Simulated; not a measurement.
The complex Ti vacancy + Al vacancy in TiAl (P4/mmm) (the Ti site; Al 2.85 Å away) and its isolated parts, neutral cells.

The numbers are results of PBE, PAW (plane waves to 420 eV), not measurements. Cell and caveats: 36-site cell; 4×4×5 shifted k-points; no Hubbard U; finite-size errors of tenths of an eV; the relaxation kept the symmetry of the starting site.

```tsv
defect	charge	E_f, elements as references (eV)
Ti vacancy	0	1.91
Al vacancy	0	2.65
Ti vacancy + Al vacancy	0	4.40
```

Binding energy, the parts less the complex: 1.91 + 2.65 − (4.40) = 0.16 eV, within the error of this cell, so no clear binding.
